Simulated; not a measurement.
Data:

```yaml
crystal:
  lattice:
    - [-0.00705, 2.96735, 3.02673]
    - [2.91959, 0.01279, 3.00689]
    - [2.90431, 2.93223, 0.02807]
  atoms:
    - { symbol: P, position: [0.25172, 0.24952, 0.24777] }
    - { symbol: In, position: [0.99828, 0.00048, 0.00223] }
```

No spin polarisation.

All numbers come from DFT with PBEsol, PAW potentials and a 420 eV plane-wave cutoff, without spin-orbit coupling. Γ-centred 10×10×10 mesh, Fermi–Dirac width 0.05 eV.

**Question.** What stress (xx, yy, zz, yz, xz, xy; compression positive) does the calculation give?

**Answer.** (-0.42, -0.78, -1.69, -0.68, -0.11, 0.33) GPa.

**Question.** What is the computed space group?

**Answer.** P1 (No. 1).

The cells carry an imposed strain or load. No phonon test of stability was made. The cell was made from InP in the zinc blende structure (space group F-43m, No. 216) by this change: strain tensor (xx, yy, zz, yz, xz, xy) = (−0.81, +0.14, +2.16, +0.82, +0.14, −0.38) %.
